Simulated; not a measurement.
**SnSe2: response to strain**

Start from SnSe2 in the CdI2 type structure (space group P-3m1, No. 164; layered, stacked along the Cartesian z axis).

```
SnSe2
1.0
    3.84028     0.00000     0.00000
   -1.92014     3.32578     0.00000
    0.00000     0.00000     6.00569
Sn Se
1 2
Direct
  0.00000   0.00000   0.00000
  0.33333   0.66667   0.26533
  0.66667   0.33333   0.73467
```

Cartesian axes are those of the cell as printed.

Strains are applied to the cell and any free atomic positions relax; under biaxial strain the out-of-plane vector relaxes too; under stress the whole cell relaxes.

All numbers come from PBE-D3(BJ)/PAW, no SOC.

| change | band gap | gap character | width of the top valence band |
|---|---|---|---|
| base | 0.36 eV | indirect, K–Γ (79 % along) → k = (0, 0.400, 1/3) in the run's primitive reciprocal basis | 1.99 eV |
| biaxial strain −0.83 %, plane normal [001], relaxed out of plane | 0.44 eV | indirect, K–Γ (79 % along) → k = (0, 0.400, -1/3) in the run's primitive reciprocal basis | 1.95 eV |
| isotropic strain +5.32 % | 0.27 eV | (withheld) | 1.22 eV |
| uniaxial strain ε_zz = +0.94 % | 0.42 eV | indirect, K–Γ (79 % along) → k = (0, 0.400, 1/3) in the run's primitive reciprocal basis | 1.89 eV |
| tensor shear ε_yz = +1.84 % | (withheld) | indirect, Γ–C (21 % along) → k = (0.400, 0, -1/3) in the run's primitive reciprocal basis | – |
| uniaxial stress, 0.5 GPa tension along z | (withheld) | indirect, K–Γ (79 % along) → k = (0, 0.400, 1/3) in the run's primitive reciprocal basis | 1.78 eV |

Problem. What belongs in the blanks?

Solution. 
- isotropic strain +5.32 %, gap character: indirect, K–Γ (85 % along) → Γ
- tensor shear ε_yz = +1.84 %, band gap: 0.32 eV
- uniaxial stress, 0.5 GPa tension along z, band gap: 0.51 eV

Beyond what the load breaks, stability against distortions was not tested. A zero or small gap of SnSe2 under isotropic strain +5.32 % can be the functional's error rather than a property of the material. Labels are those of the standard path for the cell's own space group.
